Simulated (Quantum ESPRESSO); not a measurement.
Input and output of a self-consistent single point for AlSn (P-6m2, 2 atoms in the cell) (Quantum ESPRESSO)

Method of the run: LDA (PZ), GBRV 1.5 ultrasoft (LDA) pseudopotentials (plane waves; Quantum ESPRESSO 7.5).

The input file:

```fortran
&CONTROL
 calculation = 'scf',
 prefix = 'pwscf',
 outdir = './work',
 pseudo_dir = './',
 verbosity = 'high',
 tprnfor = .true.,
 tstress = .true.,
/
&SYSTEM
 ibrav = 4,
 celldm(1) = 7.93327824,
 celldm(3) = 0.7876996930,
 nat = 2,
 ntyp = 2,
 ecutwfc = 40,
 ecutrho = 200,
 occupations = 'smearing',
 smearing = 'gauss',
 degauss = 0.0073499,
/
&ELECTRONS
 conv_thr = 1.0d-9,
 mixing_beta = 0.7,
/
ATOMIC_SPECIES
Al    26.9815  al_lda_v1.uspp.F.UPF
Sn   118.7100  sn_lda_v1.4.uspp.F.UPF
ATOMIC_POSITIONS {crystal}
Al    0.00000000    0.00000000    0.00000000
Sn    0.33333333    0.66666667    0.50000000
K_POINTS {automatic}
7 7 8  0 0 0
```

The program printed (abridged):

```
     G-vector sticks info
     --------------------
     sticks:   dense  smooth     PW     G-vecs:    dense   smooth      PW
     Sum         859     685    211                16235    11629    1987

     bravais-lattice index     =            4
     lattice parameter (alat)  =       7.9333  a.u.
     unit-cell volume          =     340.6037 (a.u.)^3
     number of atoms/cell      =            2
     number of atomic types    =            2
     number of electrons       =        17.00
     number of Kohn-Sham states=           13
     kinetic-energy cutoff     =      40.0000  Ry
     charge density cutoff     =     200.0000  Ry
     scf convergence threshold =      1.0E-09
     mixing beta               =       0.7000
     number of iterations used =            8  plain     mixing
     Exchange-correlation=  SLA  PZ   NOGX NOGC
                           (   1   1   0   0   0   0   0)

     crystal axes: (cart. coord. in units of alat)
               a(1) = (   1.000000   0.000000   0.000000 )
               a(2) = (  -0.500000   0.866025   0.000000 )
               a(3) = (   0.000000   0.000000   0.787700 )

     reciprocal axes: (cart. coord. in units 2 pi/alat)
               b(1) = (  1.000000  0.577350 -0.000000 )
               b(2) = (  0.000000  1.154701  0.000000 )
               b(3) = (  0.000000 -0.000000  1.269519 )

     ./al_lda_v1.uspp.F.UPF
     Pseudo is Ultrasoft + core correction, Zval =  3.0
     Using radial grid of  893 points,  3 beta functions with:
     Q(r) pseudized with  8 coefficients,  rinner =    0.900   0.900   0.900
                                                       0.900   0.900

     ./sn_lda_v1.4.uspp.F.UPF
     Pseudo is Ultrasoft + core correction, Zval = 14.0
     Using radial grid of  891 points,  6 beta functions with:
     Q(r) pseudized with  8 coefficients,  rinner =    1.350   1.350   1.350
                                                       1.350   1.350

     atomic species   valence    mass     pseudopotential
     Al                3.00    26.98150     Al( 1.00)
     Sn               14.00   118.71000     Sn( 1.00)

     12 Sym. Ops. (no inversion) found

     point group D_3h (-62m)
     there are  6 classes
   Cartesian axes

     site n.     atom                  positions (alat units)
         1        Al     tau(   1) = (   0.0000000   0.0000000   0.0000000  )
         2        Sn     tau(   2) = (  -0.0000000   0.5773503   0.3938498  )

   Crystallographic axes

     site n.     atom                  positions (cryst. coord.)
         1        Al     tau(   1) = (  0.0000000  0.0000000  0.0000000  )
         2        Sn     tau(   2) = (  0.3333333  0.6666667  0.5000000  )

     number of k points=    40  Gaussian smearing, width (Ry)=  0.0073
                       cart. coord. in units 2pi/alat
        k(    1) = (   0.0000000   0.0000000   0.0000000), wk =   0.0051020
        k(    2) = (   0.0000000   0.0000000   0.1586899), wk =   0.0102041
        k(    3) = (   0.0000000   0.0000000   0.3173798), wk =   0.0102041
   [... 37 lines left out ...]

     Dense  grid:    16235 G-vectors     FFT dimensions: (  36,  36,  30)

     Smooth grid:    11629 G-vectors     FFT dimensions: (  32,  32,  25)

     Initial potential from superposition of free atoms

     starting charge      15.9978, renormalised to      17.0000

     Self-consistent Calculation

     iteration #  1     ecut=    40.00 Ry     beta= 0.70
     Davidson diagonalization with overlap

---- Real-time Memory Report at c_bands before calling an iterative solver
            91 MiB given to the printing process from OS
            28 MiB allocation reported by mallinfo(arena+hblkhd)
------------------
     ethr =  1.00E-02,  avg # of iterations =  4.3

     total energy              =    -165.11767973 Ry
     estimated scf accuracy    <       0.96668595 Ry

     iteration #  2     ecut=    40.00 Ry     beta= 0.70
     Davidson diagonalization with overlap

---- Real-time Memory Report at c_bands before calling an iterative solver
           119 MiB given to the printing process from OS
            45 MiB allocation reported by mallinfo(arena+hblkhd)
------------------
     ethr =  5.69E-03,  avg # of iterations =  2.0

     total energy              =    -165.46060637 Ry
     estimated scf accuracy    <       0.26313296 Ry

     iteration #  3     ecut=    40.00 Ry     beta= 0.70
     Davidson diagonalization with overlap

---- Real-time Memory Report at c_bands before calling an iterative solver
           120 MiB given to the printing process from OS
            46 MiB allocation reported by mallinfo(arena+hblkhd)
------------------
     ethr =  1.55E-03,  avg # of iterations =  2.0

     total energy              =    -165.50754944 Ry
     estimated scf accuracy    <       0.00270481 Ry

   [... 4 blocks of this kind left out ...]

     iteration #  8     ecut=    40.00 Ry     beta= 0.70
     Davidson diagonalization with overlap

---- Real-time Memory Report at c_bands before calling an iterative solver
           122 MiB given to the printing process from OS
            48 MiB allocation reported by mallinfo(arena+hblkhd)
------------------
     ethr =  1.52E-11,  avg # of iterations =  5.3

     total energy              =    -165.50971282 Ry
     estimated scf accuracy    <          1.3E-09 Ry

     iteration #  9     ecut=    40.00 Ry     beta= 0.70
     Davidson diagonalization with overlap

---- Real-time Memory Report at c_bands before calling an iterative solver
           122 MiB given to the printing process from OS
            48 MiB allocation reported by mallinfo(arena+hblkhd)
------------------
     ethr =  7.71E-12,  avg # of iterations =  2.0

     End of self-consistent calculation

          k = 0.0000 0.0000 0.0000 (  1423 PWs)   bands (ev):

   -13.6241 -13.5157 -13.5157 -13.4963 -13.4963  -2.8713   7.3959   7.3959
     8.1732  10.1727  10.7750  10.7750  12.8651

     occupation numbers
     1.0000   1.0000   1.0000   1.0000   1.0000   1.0000   0.9983   0.9983
     0.0000   0.0000   0.0000   0.0000   0.0000

          k = 0.0000 0.0000 0.1587 (  1435 PWs)   bands (ev):

   -13.5977 -13.5145 -13.5145 -13.5059 -13.5059  -2.6531   7.6244   7.6244
     7.6847   8.8247  10.9451  10.9451  13.7559

     occupation numbers
     1.0000   1.0000   1.0000   1.0000   1.0000   1.0000   0.3846   0.3846
     0.1259   0.0000   0.0000   0.0000   0.0000

   [... 38 blocks of this kind left out ...]

     the Fermi energy is     7.6037 ev

!    total energy              =    -165.50971282 Ry
     estimated scf accuracy    <          6.1E-11 Ry
     smearing contrib. (-TS)   =      -0.00010921 Ry
     internal energy E=F+TS    =    -165.50960361 Ry

     The total energy is F=E-TS. E is the sum of the following terms:
     one-electron contribution =     -75.22235070 Ry
     hartree contribution      =      47.79365395 Ry
     xc contribution           =     -46.54953199 Ry
     ewald contribution        =     -91.53137487 Ry

     convergence has been achieved in   9 iterations

     Forces acting on atoms (cartesian axes, Ry/au):

     atom    1 type  1   force =     0.00000000    0.00000000    0.00000000
     atom    2 type  2   force =     0.00000000    0.00000000    0.00000000

     Total force =     0.000000     Total SCF correction =     0.000000

          total   stress  (Ry/bohr**3)                   (kbar)     P=      -31.10
  -0.00021158  -0.00000000   0.00000000          -31.12       -0.00        0.00
  -0.00000000  -0.00021158   0.00000000           -0.00      -31.12        0.00
  -0.00000000   0.00000000  -0.00021111           -0.00        0.00      -31.06

   JOB DONE.
```

The run converged in 9 iterations.

The starting cell comes from a database of computed structures (which also holds hypothetical and non-ambient phases and stackings), without a prior relaxation at this level. With a pressure of about -3 GPa the cell is away from its equilibrium volume at this level.
